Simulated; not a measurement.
The parent structure is ZnCu2SnSe4 (space group I-42m, No. 121; a = 5.764 Å, c = 11.521 Å).

(Cell as relaxed with PBE.)

Levels (PAW, earlier PAW set): PBE (420 eV, without spin-orbit coupling); r2SCAN (500 eV, spin-orbit coupling left out).

Each level relaxes its own structure.

```csv
base,PBE,r2SCAN
volume per atom,23.93 Å³,23.10 Å³
lattice parameter a,5.764 Å,5.690 Å
band gap,zero,zero
```

The change: cell and atoms relaxed at a pressure of 15 GPa.

| quantity | PBE | r2SCAN |
|---|---|---|
| band gap | zero | ___ |
| volume per atom | 20.08 Å³ | ___ |

### Question
What does r2SCAN give?

### Answer

- band gap, r2SCAN: 0.35 eV
- volume per atom, r2SCAN: 19.69 Å³

They disagree on the band gap; PBE's volume per atom lies 0.395 Å³ above r2SCAN's (2.0 %). Neither level is exact; r2SCAN is the comparison here, not a measurement.

Load acts through the strain it causes; cell and atoms are relaxed under it. Whether these cells are dynamically stable was not tested. Competing high-pressure phases were not computed. The final runs are not spin-polarised. The zero or small gap of ZnCu2SnSe4 can change with the level of theory.
